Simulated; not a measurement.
Consider the formation energy of the neutral Sn_i + 2 V_Si in Si (diamond, Fd-3m). Reaction: Sn (white tin) + 214 Si (diamond) → cell A.

Cell A: a supercell of 216 sites of Si (diamond, Fd-3m) with two neighbouring empty Si sites, each amid 3 Si; Sn off the lattice sites (6 Si at 2.87 Å); the closest two of these centres are 1.2 Å apart, the farthest 2.4 Å; spin state with PBE: net moment 1.9 μB a cell, k-point mesh 1×1×1.
```yaml
crystal:
  lattice:
    - [16.40912, 0.00000, 0.00000]
    - [0.00000, 16.40912, 0.00000]
    - [0.00000, 0.00000, 16.40912]
  atoms:
    - { symbol: Si, position: [0.99985, 0.99974, 0.99986] }
    - { symbol: Si, position: [0.08281, 0.08333, 0.08345] }
    - { symbol: Si, position: [0.99918, 0.16663, 0.16676] }
    - { symbol: Si, position: [0.08280, 0.24986, 0.24997] }
    - { symbol: Si, position: [0.16641, 0.99982, 0.16644] }
    - { symbol: Si, position: [0.24963, 0.08326, 0.25007] }
    - { symbol: Si, position: [0.16641, 0.16629, 0.99993] }
    - { symbol: Si, position: [0.24962, 0.24995, 0.08336] }
    - { symbol: Si, position: [0.99923, 0.99987, 0.33312] }
    - { symbol: Si, position: [0.08253, 0.08258, 0.41684] }
    - { symbol: Si, position: [0.99918, 0.16594, 0.49988] }
    - { symbol: Si, position: [0.08205, 0.24882, 0.58374] }
    - { symbol: Si, position: [0.16657, 0.99960, 0.49999] }
    - { symbol: Si, position: [0.24982, 0.08306, 0.58338] }
    - { symbol: Si, position: [0.16538, 0.16547, 0.33297] }
    - { symbol: Si, position: [0.24798, 0.24889, 0.41648] }
    - { symbol: Si, position: [0.00030, 0.99908, 0.66636] }
    - { symbol: Si, position: [0.08323, 0.08260, 0.74996] }
    - { symbol: Si, position: [0.99992, 0.16622, 0.83327] }
    - { symbol: Si, position: [0.08286, 0.24983, 0.91680] }
    - { symbol: Si, position: [0.16683, 0.99908, 0.83290] }
    - { symbol: Si, position: [0.24959, 0.08265, 0.91676] }
    - { symbol: Si, position: [0.16644, 0.16623, 0.66674] }
    - { symbol: Si, position: [0.24940, 0.24882, 0.75114] }
    - { symbol: Si, position: [0.99925, 0.33304, 0.99997] }
    - { symbol: Si, position: [0.08255, 0.41672, 0.08272] }
    - { symbol: Si, position: [0.99919, 0.49979, 0.16607] }
    - { symbol: Si, position: [0.08208, 0.58362, 0.24895] }
    - { symbol: Si, position: [0.16540, 0.33284, 0.16558] }
    - { symbol: Si, position: [0.24800, 0.41638, 0.24899] }
    - { symbol: Si, position: [0.16658, 0.49983, 0.99971] }
    - { symbol: Si, position: [0.24979, 0.58324, 0.08319] }
    - { symbol: Si, position: [0.99963, 0.33323, 0.33334] }
    - { symbol: Si, position: [0.08358, 0.41623, 0.41637] }
    - { symbol: Si, position: [0.00025, 0.49946, 0.49957] }
    - { symbol: Si, position: [0.08552, 0.58174, 0.58188] }
    - { symbol: Si, position: [0.16546, 0.33143, 0.50021] }
    - { symbol: Si, position: [0.25563, 0.41216, 0.57754] }
    - { symbol: Si, position: [0.16545, 0.50005, 0.33153] }
    - { symbol: Si, position: [0.25564, 0.57739, 0.41223] }
    - { symbol: Si, position: [0.99985, 0.33306, 0.66666] }
    - { symbol: Si, position: [0.08566, 0.41616, 0.74755] }
    - { symbol: Si, position: [0.00132, 0.49939, 0.83186] }
    - { symbol: Si, position: [0.08391, 0.58292, 0.91558] }
    - { symbol: Si, position: [0.16651, 0.33304, 0.83338] }
    - { symbol: Si, position: [0.24998, 0.41650, 0.91650] }
    - { symbol: Si, position: [0.17146, 0.49761, 0.66172] }
    - { symbol: Si, position: [0.25131, 0.58172, 0.74767] }
    - { symbol: Si, position: [0.00030, 0.66623, 0.99917] }
    - { symbol: Si, position: [0.08322, 0.74984, 0.08269] }
    - { symbol: Si, position: [0.99994, 0.83317, 0.16630] }
    - { symbol: Si, position: [0.08286, 0.91669, 0.24995] }
    - { symbol: Si, position: [0.16641, 0.66663, 0.16632] }
    - { symbol: Si, position: [0.24939, 0.75100, 0.24893] }
    - { symbol: Si, position: [0.16685, 0.83278, 0.99919] }
    - { symbol: Si, position: [0.24959, 0.91665, 0.08280] }
    - { symbol: Si, position: [0.99984, 0.66653, 0.33315] }
    - { symbol: Si, position: [0.08568, 0.74740, 0.41627] }
    - { symbol: Si, position: [0.00134, 0.83174, 0.49950] }
    - { symbol: Si, position: [0.08390, 0.91545, 0.58307] }
    - { symbol: Si, position: [0.17151, 0.66153, 0.49777] }
    - { symbol: Si, position: [0.25133, 0.74756, 0.58184] }
    - { symbol: Si, position: [0.16653, 0.83327, 0.33314] }
    - { symbol: Si, position: [0.24996, 0.91640, 0.41664] }
    - { symbol: Si, position: [0.00159, 0.66541, 0.66557] }
    - { symbol: Si, position: [0.08392, 0.74918, 0.74926] }
    - { symbol: Si, position: [0.00039, 0.83269, 0.83283] }
    - { symbol: Si, position: [0.08323, 0.91627, 0.91640] }
    - { symbol: Si, position: [0.16763, 0.66543, 0.83156] }
    - { symbol: Si, position: [0.25014, 0.74914, 0.91560] }
    - { symbol: Si, position: [0.16767, 0.83147, 0.66554] }
    - { symbol: Si, position: [0.25013, 0.91549, 0.74929] }
    - { symbol: Si, position: [0.33324, 0.00029, 0.00042] }
    - { symbol: Si, position: [0.41596, 0.08476, 0.08486] }
    - { symbol: Si, position: [0.33275, 0.16909, 0.16920] }
    - { symbol: Si, position: [0.41419, 0.25493, 0.25504] }
    - { symbol: Si, position: [0.49949, 0.00104, 0.16745] }
    - { symbol: Si, position: [0.58202, 0.08503, 0.25118] }
    - { symbol: Si, position: [0.49952, 0.16733, 0.00115] }
    - { symbol: Si, position: [0.58200, 0.25110, 0.08515] }
    - { symbol: Si, position: [0.33307, 0.00009, 0.33351] }
    - { symbol: Si, position: [0.41603, 0.08364, 0.41717] }
    - { symbol: Si, position: [0.33281, 0.16701, 0.50033] }
    - { symbol: Si, position: [0.41664, 0.24887, 0.58519] }
    - { symbol: Si, position: [0.49967, 0.00007, 0.50012] }
    - { symbol: Si, position: [0.58311, 0.08325, 0.58357] }
    - { symbol: Si, position: [0.49831, 0.16895, 0.33486] }
    - { symbol: Si, position: [0.57814, 0.25492, 0.41896] }
    - { symbol: Si, position: [0.33322, 0.99961, 0.66661] }
    - { symbol: Si, position: [0.41635, 0.08261, 0.75065] }
    - { symbol: Si, position: [0.33327, 0.16595, 0.83400] }
    - { symbol: Si, position: [0.41641, 0.24998, 0.91701] }
    - { symbol: Si, position: [0.50006, 0.99987, 0.83393] }
    - { symbol: Si, position: [0.58278, 0.08371, 0.91755] }
    - { symbol: Si, position: [0.50022, 0.16549, 0.66780] }
    - { symbol: Si, position: [0.58322, 0.24987, 0.75040] }
    - { symbol: Si, position: [0.33308, 0.33339, 0.00020] }
    - { symbol: Si, position: [0.41602, 0.41705, 0.08375] }
    - { symbol: Si, position: [0.33282, 0.50022, 0.16711] }
    - { symbol: Si, position: [0.41668, 0.58504, 0.24897] }
    - { symbol: Si, position: [0.49828, 0.33475, 0.16904] }
    - { symbol: Si, position: [0.57814, 0.41883, 0.25501] }
    - { symbol: Si, position: [0.49968, 0.49999, 0.00021] }
    - { symbol: Si, position: [0.58312, 0.58348, 0.08334] }
    - { symbol: Si, position: [0.32874, 0.33907, 0.33917] }
    - { symbol: Si, position: [0.42091, 0.57742, 0.57753] }
    - { symbol: Si, position: [0.49398, 0.33906, 0.50445] }
    - { symbol: Si, position: [0.58420, 0.41641, 0.58517] }
    - { symbol: Si, position: [0.49398, 0.50428, 0.33917] }
    - { symbol: Si, position: [0.58418, 0.58506, 0.41647] }
    - { symbol: Si, position: [0.33295, 0.33142, 0.66775] }
    - { symbol: Si, position: [0.41682, 0.41624, 0.74961] }
    - { symbol: Si, position: [0.33363, 0.49945, 0.83296] }
    - { symbol: Si, position: [0.41656, 0.58309, 0.91653] }
    - { symbol: Si, position: [0.49982, 0.33322, 0.83356] }
    - { symbol: Si, position: [0.58306, 0.41666, 0.91699] }
    - { symbol: Si, position: [0.50164, 0.50010, 0.66774] }
    - { symbol: Si, position: [0.58425, 0.58367, 0.75114] }
    - { symbol: Si, position: [0.33322, 0.66647, 0.99976] }
    - { symbol: Si, position: [0.41638, 0.75055, 0.08272] }
    - { symbol: Si, position: [0.33327, 0.83389, 0.16609] }
    - { symbol: Si, position: [0.41642, 0.91689, 0.25013] }
    - { symbol: Si, position: [0.50023, 0.66769, 0.16560] }
    - { symbol: Si, position: [0.58324, 0.75030, 0.24997] }
    - { symbol: Si, position: [0.50006, 0.83384, 0.99994] }
    - { symbol: Si, position: [0.58280, 0.91744, 0.08382] }
    - { symbol: Si, position: [0.33301, 0.66762, 0.33153] }
    - { symbol: Si, position: [0.41683, 0.74950, 0.41637] }
    - { symbol: Si, position: [0.33363, 0.83285, 0.49956] }
    - { symbol: Si, position: [0.41655, 0.91639, 0.58325] }
    - { symbol: Si, position: [0.50166, 0.66763, 0.50021] }
    - { symbol: Si, position: [0.58427, 0.75104, 0.58379] }
    - { symbol: Si, position: [0.49984, 0.83343, 0.33335] }
    - { symbol: Si, position: [0.58306, 0.91690, 0.41676] }
    - { symbol: Si, position: [0.33538, 0.66156, 0.66168] }
    - { symbol: Si, position: [0.41691, 0.74743, 0.74755] }
    - { symbol: Si, position: [0.33365, 0.83176, 0.83188] }
    - { symbol: Si, position: [0.41640, 0.91626, 0.91633] }
    - { symbol: Si, position: [0.50003, 0.66655, 0.83339] }
    - { symbol: Si, position: [0.58327, 0.75021, 0.91679] }
    - { symbol: Si, position: [0.50006, 0.83329, 0.66668] }
    - { symbol: Si, position: [0.58327, 0.91670, 0.75033] }
    - { symbol: Si, position: [0.66643, 0.00025, 0.00035] }
    - { symbol: Si, position: [0.74930, 0.08381, 0.08391] }
    - { symbol: Si, position: [0.66574, 0.16734, 0.16743] }
    - { symbol: Si, position: [0.74804, 0.25105, 0.25119] }
    - { symbol: Si, position: [0.83284, 0.00023, 0.16676] }
    - { symbol: Si, position: [0.91564, 0.08372, 0.25037] }
    - { symbol: Si, position: [0.83286, 0.16666, 0.00034] }
    - { symbol: Si, position: [0.91567, 0.25026, 0.08384] }
    - { symbol: Si, position: [0.66576, 0.00100, 0.33367] }
    - { symbol: Si, position: [0.74831, 0.08474, 0.41722] }
    - { symbol: Si, position: [0.66400, 0.16908, 0.50046] }
    - { symbol: Si, position: [0.74984, 0.24993, 0.58360] }
    - { symbol: Si, position: [0.83279, 0.00029, 0.49993] }
    - { symbol: Si, position: [0.91645, 0.08265, 0.58359] }
    - { symbol: Si, position: [0.83205, 0.16732, 0.33369] }
    - { symbol: Si, position: [0.91619, 0.25001, 0.41677] }
    - { symbol: Si, position: [0.66678, 0.99985, 0.66679] }
    - { symbol: Si, position: [0.74975, 0.08334, 0.75042] }
    - { symbol: Si, position: [0.66640, 0.16662, 0.83402] }
    - { symbol: Si, position: [0.74936, 0.25025, 0.91751] }
    - { symbol: Si, position: [0.83335, 0.99972, 0.83334] }
    - { symbol: Si, position: [0.91633, 0.08328, 0.91687] }
    - { symbol: Si, position: [0.83327, 0.16626, 0.66678] }
    - { symbol: Si, position: [0.91641, 0.24983, 0.75029] }
    - { symbol: Si, position: [0.66575, 0.33357, 0.00112] }
    - { symbol: Si, position: [0.74834, 0.41710, 0.08485] }
    - { symbol: Si, position: [0.66401, 0.50035, 0.16916] }
    - { symbol: Si, position: [0.74985, 0.58348, 0.25004] }
    - { symbol: Si, position: [0.83205, 0.33356, 0.16745] }
    - { symbol: Si, position: [0.91620, 0.41666, 0.25011] }
    - { symbol: Si, position: [0.83281, 0.49983, 0.00038] }
    - { symbol: Si, position: [0.91644, 0.58348, 0.08277] }
    - { symbol: Si, position: [0.66412, 0.33476, 0.33487] }
    - { symbol: Si, position: [0.74944, 0.41705, 0.41716] }
    - { symbol: Si, position: [0.66608, 0.50027, 0.50035] }
    - { symbol: Si, position: [0.75001, 0.58325, 0.58341] }
    - { symbol: Si, position: [0.83298, 0.33338, 0.50011] }
    - { symbol: Si, position: [0.91669, 0.41650, 0.58320] }
    - { symbol: Si, position: [0.83298, 0.50000, 0.33349] }
    - { symbol: Si, position: [0.91668, 0.58309, 0.41663] }
    - { symbol: Si, position: [0.66760, 0.33283, 0.66779] }
    - { symbol: Si, position: [0.75046, 0.41671, 0.75065] }
    - { symbol: Si, position: [0.66712, 0.49979, 0.83399] }
    - { symbol: Si, position: [0.75041, 0.58348, 0.91675] }
    - { symbol: Si, position: [0.83323, 0.33302, 0.83393] }
    - { symbol: Si, position: [0.91687, 0.41667, 0.91631] }
    - { symbol: Si, position: [0.83348, 0.49981, 0.66660] }
    - { symbol: Si, position: [0.91758, 0.58292, 0.74930] }
    - { symbol: Si, position: [0.66680, 0.66668, 0.99993] }
    - { symbol: Si, position: [0.74975, 0.75031, 0.08344] }
    - { symbol: Si, position: [0.66642, 0.83392, 0.16675] }
    - { symbol: Si, position: [0.74938, 0.91741, 0.25037] }
    - { symbol: Si, position: [0.83327, 0.66669, 0.16639] }
    - { symbol: Si, position: [0.91645, 0.75021, 0.24993] }
    - { symbol: Si, position: [0.83335, 0.83323, 0.99984] }
    - { symbol: Si, position: [0.91632, 0.91676, 0.08339] }
    - { symbol: Si, position: [0.66763, 0.66770, 0.33295] }
    - { symbol: Si, position: [0.75049, 0.75056, 0.41682] }
    - { symbol: Si, position: [0.66711, 0.83390, 0.49990] }
    - { symbol: Si, position: [0.75040, 0.91666, 0.58359] }
    - { symbol: Si, position: [0.83344, 0.66647, 0.49996] }
    - { symbol: Si, position: [0.91760, 0.74916, 0.58303] }
    - { symbol: Si, position: [0.83326, 0.83384, 0.33313] }
    - { symbol: Si, position: [0.91688, 0.91622, 0.41680] }
    - { symbol: Si, position: [0.66687, 0.66666, 0.66678] }
    - { symbol: Si, position: [0.75050, 0.74985, 0.74998] }
    - { symbol: Si, position: [0.66687, 0.83316, 0.83327] }
    - { symbol: Si, position: [0.74980, 0.91676, 0.91687] }
    - { symbol: Si, position: [0.83400, 0.66622, 0.83290] }
    - { symbol: Si, position: [0.91681, 0.74984, 0.91637] }
    - { symbol: Si, position: [0.83400, 0.83278, 0.66635] }
    - { symbol: Si, position: [0.91684, 0.91625, 0.74997] }
    - { symbol: Sn, position: [0.37481, 0.45823, 0.45833] }
```

Reference: Sn (white tin, I4₁/amd), 2 atoms in the cell, k-point mesh 22×22×22 on the run's own vectors. Conventional cell: a = b = 5.946 Å, c = 3.217 Å, α = β = γ = 90.00°.

Reference: Si (diamond, Fd-3m), 216 atoms in the cell, the relaxed perfect crystal repeated, atoms not moved again, k-point mesh 1×1×1 on the run's own vectors.

All numbers come from an electronic-structure code, plane waves with PAW, its PAW set soft_1, cutoff 420 eV. The structures are at rest with PBE, within the held lattices; other levels are single points on them. HSE06 runs on coarser k-point meshes, mended by the PBE difference between the two meshes. Some cells are metallic or hold partly filled levels, where a hybrid on a coarse mesh is less sure. Neutral cells; Fermi-Dirac smearing of at most 0.10 eV in the solids, energies taken to zero width. The lattices are those relaxed with PBE, so at other levels the solids can be strained, which adds to the spread. Larger cells are relaxed from a start prepared with the learned potential CHGNet till forces fall under 0.03 eV/Å, which some starts already meet. A dispersion term (D3(BJ), or D4 for r2SCAN) was computed beside these levels and is taken off wherever the name lacks it. Space groups of crystals are read within 0.01 Å. Nuclei at rest; no vibrational terms. No structure search was made; lower ones may exist. The runs are scalar-relativistic, without spin-orbit coupling. Spin states are those reached from the starting moments, not proven ground states. Values are for these cell sizes. Mesh and cell size may move defect energies by 0.1 eV or more.

Q: What value does PBE give?

A: 2.83 eV, for Sn (white tin) + 214 Si (diamond) → cell A.

Q: What do the other levels give, and how wide is the spread?

A: 
| Method | value (eV) | less PBE |
|---|---|---|
| HSE06 | 3.45 | 0.62 |

The levels shown span 0.62 eV, from PBE (2.83) to HSE06 (3.45).
